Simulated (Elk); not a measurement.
# Short convergence ladders for HfC (I4mm, 2 atoms in the cell)

```yaml
crystal:
  lattice:
    - [0.00000, 2.33160, 2.33160]
    - [2.33160, 0.00000, 2.33160]
    - [2.33160, 2.33160, 0.00000]
  atoms:
    - { symbol: Hf, position: [0.01072, 0.01072, 0.98928] }
    - { symbol: C, position: [0.50000, 0.50000, 0.50000] }
```

Base method: LDA (PW92), all-electron FP-LAPW, Elk's shipped species files, default APW+lo basis (Elk 10.2.4).

Base settings: xctype = 3; rgkmax = 7; stype = 3; swidth = 0.00367493 Ha; ngridk = 4 4 4; rmtscf = 0.88.

**The density cutoff**

Elk raises any gmaxvr below twice the plane-wave cutoff of the APW basis to that bound, so the lowest step may have run at a higher value than the one listed.

The mesh stays at the base's, so the ladder's end is converged at best in this setting alone.

Only quantities that move along the ladder and can be compared are tabulated.

| gmaxvr | free energy less the last step's (meV/atom) |
|---|---|
| 6.9 1/bohr | 55.55 |
| 7.7 1/bohr | -11.81 |
| 8.5 1/bohr | -16.19 |
| 9.8 1/bohr | -0.13 |
| 10.9 1/bohr | 0.49 |
| 13.8 1/bohr | 0.00 |

Coarsest gmaxvr that holds the free energy within 2 meV/atom of the last step, with all finer ones: 9.8 1/bohr; the step before is off by 16 meV/atom.

**The setting lmaxapw**

The mesh stays at the base's, so the ladder's end is converged at best in this setting alone.

Only quantities that move along the ladder and can be compared are tabulated.

| lmaxapw | free energy less the last step's (meV/atom) |
|---|---|
| 6 | -30.89 |
| 7 | -13.67 |
| 9 | -1.55 |
| 10 | -0.33 |
| 12 | -0.03 |
| 14 | 0.00 |

Coarsest lmaxapw that holds the free energy within 0.5 meV/atom of the last step, with all finer ones: 10; the step before is off by 1.5 meV/atom.

On the base run: the starting cell has typed, rounded lattice constants, without a prior relaxation at this level. Its lattice was rescaled by up to half a per cent. One atom was moved a little off its site on purpose. Values depend on the basis (sphere radii, cutoffs, local orbitals), which need not be converged. Without a gap this mesh is coarse (it stands for a supercell whose shortest vector is 13 Å).

Left out of this page: 2 runs of the series outside the window shown, repeating another row's setting, or not comparable.
